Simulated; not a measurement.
Ge on the Ga site (broken-bond start) in zinc-blende GaP

Method: PBE, PAW (plane waves to 420 eV). The supercell holds 64 host sites (2×2×2 repeats of a cell of 8 atoms), with a 2×2×2 shifted k-point sampling for the final energies. Sites at the start: the Ga site; started 0.95 Å off site, one bond broken. Energies of charged states are corrected for periodic images (point charge plus alignment at distant sites). Dielectric constants: PBE linear response of the host. Host gap at this level: 1.57 eV. Finite-size and sampling errors can reach tenths of an eV here. Levels are measured in PBE's own, too narrow, gap. Spin–orbit coupling is left out. Each state is the lowest found from its start.

Charges with a result: +1, 0, −1. Others weren't obtained, and one of them could lie lower, also by skipping a charge.

```
charge         moment (μB)  largest move off a lattice site (Å)  image correction with alignment (eV)
------  ------------------  -----------------------------------  ------------------------------------
+1      not spin-polarised                                 0.03                                  0.16
0†                     1.0                                 0.04                                  0.00
−1†     not spin-polarised                                 1.29                                  0.12
```

† Not settled in this cell, so no level is given: charge 0: carriers not clearly localised; charge −1: level within 0.1 eV of a band edge or past it.

No other site or start that was run ended lower by more than 0.1 eV.

Flagged in the runs: a strain field that reaches the edge of the cell.
